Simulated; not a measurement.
Cell and atoms of amorphous Si30N40H6:

```xyz
76
Lattice="9.4182 0.2025 -0.1706 0.2025 9.5940 0.2222 -0.1706 0.2222 9.0845" Properties=species:S:1:pos:R:3 pbc="T T T"
Si     0.9406     7.1896     3.2970
Si     8.5533     6.5855     0.8850
Si     2.7442     7.2818     5.3047
Si     3.8054     7.6822     2.6113
Si     7.9607     4.2336     1.3233
Si     9.1193     6.9148     5.6150
Si     9.2791     4.4641     4.0715
Si     5.4525     3.0042     1.8176
Si     8.8920     2.3026     6.2151
Si     5.4121     3.7164     5.0062
Si     8.7712     9.5782     2.6410
Si     0.5107     8.9943     6.9843
Si     4.3564     4.8885     2.5014
Si     5.8498     1.9510     6.3385
Si     4.0103     1.4152     8.7785
Si     5.0350     5.9147     6.9269
Si     7.4403     9.8591     5.4956
Si     1.7115     0.2566     4.5761
Si     1.7332     8.0876     0.6621
Si     7.2617     7.3417     7.3007
Si     5.7669     3.9266     8.2115
Si     2.6703     3.1021     3.8243
Si     0.4329     1.4625     9.0255
Si     7.6256     2.5909     3.7331
Si     9.3040     4.7066     7.7977
Si     2.1248     6.3322     7.6306
Si     2.4907     4.3254     5.9750
Si     6.0062     6.2996     0.7784
Si     4.6801     8.9741     6.6093
Si     3.5387     0.5637     2.3747
N      2.4754     7.2262     8.8944
N      9.1123     4.9972     0.2747
N      6.7968     3.1999     0.5895
N      5.1293     5.5038     8.6267
N      8.4051     6.0052     6.8737
N      0.6883     9.3946     8.6360
N      0.0572     1.0571     1.5295
N      0.7082     0.8521     5.8983
N      9.2965     6.2576     4.0612
N      1.5340     4.7347     7.4126
N      1.2245     7.3757     6.3919
N      3.3568     5.9817     6.3428
N      4.7386     8.9319     3.2609
N      8.2755     8.4272     6.1799
N      1.3871     3.8161     4.7887
N      5.9673     4.5605     6.5389
N      7.5304     1.3528     6.5762
N      8.6965     3.5597     2.7065
N      4.9709     2.4201     7.8047
N      2.8776     8.8893     1.6881
N      5.6497     7.4730     6.6250
N      0.5680     7.1651     1.6252
N      3.2164     8.8493     5.6658
N      7.8948     0.9038     3.8272
N      2.2267     2.1141     8.8930
N      4.2796     9.4879     8.2241
N      7.3082     5.7800     1.8317
N      2.9225     3.9933     2.4558
N      2.4965     1.3840     3.5291
N      7.1324     7.5637     8.9778
N      3.6839     3.3398     5.2738
N      0.8181     8.7795     3.9268
N      4.5164     1.5606     1.3423
N      2.6169     6.8293     3.6717
N      5.9940     2.7961     3.4405
N      5.5323     0.3875     5.5656
N      4.6321     6.5006     1.7783
N      9.2440     2.9533     7.7693
N      5.1213     5.2304     4.0988
N      8.2903     3.4860     5.1228
H      5.9891     5.7226     3.8559
H      0.2676     1.8898     2.0965
H      2.1189     2.7438     8.0861
H      5.3180     9.0682     4.0771
H      2.5087     2.5760     0.5965
H      3.7301     8.7273     8.6598
```

These are PBE, scalar-relativistic without spin-orbit coupling (plane waves to 420 eV, PAW) values and carry that method's errors. The usual formal charges leave 6 electrons over, so the level spacing at the Fermi energy parts defect or band states and needn't be the band gap.

It comes from a melt-quench run on a machine-learned potential (CHGNet), relaxed afterwards by DFT. N atoms were pushed apart under 1.9 Å during the dynamics, to hinder bonds among them. The hot cell started wider than the set density and was brought back towards it in steps. It is the lowest in DFT energy of 2 quenches. It is a model cell: composition and starting density were chosen by hand, and all elements were melted together. No dispersion term was used. Its density started from a set value of 2.85 and ended at 2.85 g/cm³. Cooling (nominally 760 K/ps over its main leg) ran many orders faster than in experiment, which tends to leave more defects and strain. A cell of this size samples the disorder only roughly. The volume was held where the preparation left it and the shape relaxed, at a PBE pressure of 5.9 GPa. Stress components on the final sampling reach 6.0 GPa. On a 2×2×2 Γ-centred mesh force components of up to 0.14 eV/Å stay, since the relaxation ran on the zone centre alone. Cycles of charging lowered its energy after that relaxation.

Cut-offs for bonds: Si-Si 2.60 Å, Si-N 2.10 Å, Si-H 1.70 Å, N-N 1.70 Å, N-H 1.26 Å, H-H 0.90 Å. Two cations that share two anions don't count as bonded, nor two that share one unless they lie closer than Si-Si 2.38 Å.

**Question.** Give the coordination numbers, mean bond lengths and angles.

**Answer.** 
```yaml
Mean coordination of Si by anions: 3.87 (4 with 3, 26 with 4); 4 close contacts or bonds to cations besides
Mean coordination of N: 3.05 (2 with 2, 34 with 3, 4 with 4)
Mean coordination of H: 1.00 (6 with 1)
Mean Si-N bond: 1.761 Å (spread 0.064 Å, 116 counted)
Mean N-H bond: 1.030 Å (spread 0.012 Å, 6 counted)
Mean Si-Si bond: 2.270 Å (spread 0.015 Å, 2 counted)
Bond angle at Si: mean 109.0°, spread 13.8°
Bond angle at N: mean 114.0°, spread 15.1°
```

**Question.** Which atoms depart from the most common coordination of their element?

**Answer.** Si10 has 5 (N61 1.79 Å, N69 1.79 Å, N46 1.84 Å, N65 1.91 Å, Si14 2.25 Å); Si11 has 3 (N54 1.81 Å, N37 1.89 Å, N62 1.94 Å); N31 has 2 (Si26 1.59 Å, Si19 1.65 Å); N41 has 4 (Si6 1.77 Å, Si26 1.85 Å, Si12 1.87 Å, Si3 1.87 Å); N42 has 4 (Si3 1.77 Å, Si16 1.78 Å, Si26 1.82 Å, Si27 1.90 Å); N44 has 4 (Si17 1.79 Å, Si6 1.82 Å, Si20 1.86 Å, Si12 1.93 Å); N55 has 4 (H73 1.03 Å, H75 1.05 Å, Si23 1.91 Å, Si15 1.92 Å); N58 has 2 (Si22 1.65 Å, Si13 1.69 Å).

**Question.** What Bader charges do the atoms carry, from a run on the zone centre alone?

**Answer.** Means (range): Si +2.93 e (+1.69 to +3.12), N -2.26 e (-2.41 to -1.65), H +0.42 e (+0.37 to +0.45).
| atom | charge (e) |
|---|---|
| Si1 | +3.11 |
| Si2 | +3.07 |
| Si3 | +3.08 |
| Si4 | +3.11 |
| Si5 | +3.12 |
| Si6 | +3.07 |
| Si7 | +3.11 |
| Si8 | +2.08 |
| Si9 | +3.10 |
| Si10 | +2.92 |
| Si11 | +1.69 |
| Si12 | +3.02 |
| Si13 | +2.51 |
| Si14 | +1.77 |
| Si15 | +3.09 |
| Si16 | +3.09 |
| Si17 | +3.09 |
| Si18 | +3.07 |
| Si19 | +3.12 |
| Si20 | +3.04 |
| Si21 | +3.03 |
| Si22 | +3.09 |
| Si23 | +3.05 |
| Si24 | +3.10 |
| Si25 | +3.10 |
| Si26 | +3.06 |
| Si27 | +3.02 |
| Si28 | +3.06 |
| Si29 | +3.12 |
| Si30 | +3.10 |
| N31 | -2.22 |
| N32 | -2.33 |
| N33 | -2.32 |
| N34 | -2.32 |
| N35 | -2.27 |
| N36 | -2.31 |
| N37 | -1.93 |
| N38 | -2.31 |
| N39 | -2.32 |
| N40 | -2.32 |
| N41 | -2.38 |
| N42 | -2.41 |
| N43 | -2.00 |
| N44 | -2.35 |
| N45 | -2.34 |
| N46 | -2.26 |
| N47 | -2.32 |
| N48 | -2.32 |
| N49 | -2.33 |
| N50 | -2.31 |
| N51 | -2.34 |
| N52 | -2.35 |
| N53 | -2.32 |
| N54 | -2.33 |
| N55 | -1.65 |
| N56 | -2.02 |
| N57 | -2.31 |
| N58 | -2.19 |
| N59 | -2.33 |
| N60 | -2.27 |
| N61 | -2.27 |
| N62 | -2.28 |
| N63 | -2.32 |
| N64 | -2.33 |
| N65 | -2.32 |
| N66 | -2.32 |
| N67 | -2.34 |
| N68 | -2.33 |
| N69 | -1.87 |
| N70 | -2.31 |
| H71 | +0.37 |
| H72 | +0.42 |
| H73 | +0.41 |
| H74 | +0.44 |
| H75 | +0.45 |
| H76 | +0.45 |
